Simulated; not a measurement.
Consider OsCl4 (space group Cmmm, No. 65; a = 8.0915 Å, b = 8.7393 Å, c = 3.5779 Å; ferromagnetic; made of chains).

Perturbation: every Os is replaced by Sn, then cell and atoms are relaxed.

Levels (PAW): PBEsol (420 eV, no spin-orbit coupling); PBEsol+SOC (420 eV, spin-orbit coupling included).

The geometry is relaxed with PBEsol. All values below are for the relaxed SnCl4, run without spin polarisation.

| Item | Value |
|---|---|
| PBEsol lowest conduction level above the VBM at special points | Γ 1.95 eV; T 2.24 eV; A₀ 2.33 eV; E₀ 2.33 eV |
| PBEsol width of the top valence band | 0.53 eV |
| PBEsol valence-band top at Γ | 0.00, -0.09, -0.11 eV |

### Question
Predict the lowest conduction level above the VBM at special points, width of the top valence band and valence-band top at Γ from PBEsol+SOC.

### Answer
The lowest conduction level above the VBM at special points changes from Γ 1.95 eV; T 2.24 eV; A₀ 2.33 eV; E₀ 2.33 eV to Γ 1.95 eV; T 2.23 eV; A₀ 2.32 eV; E₀ 2.32 eV; the width of the top valence band stays essentially unchanged (0.53 eV against 0.54 eV); the valence-band top at Γ (three highest Kramers pairs, from the VBM) goes from 0.00, -0.09, -0.11 eV to 0.00, -0.10, -0.13 eV.

Single points use the geometry relaxed with PBEsol. Differences between runs with and without spin-orbit coupling are approximate. The levels and masses belong to the bands next to the band gap. No phonon test of stability was made. As relaxed here, SnCl4 is a hypothetical phase, not in the database extracts checked. No dispersion term is included in the PBEsol runs.
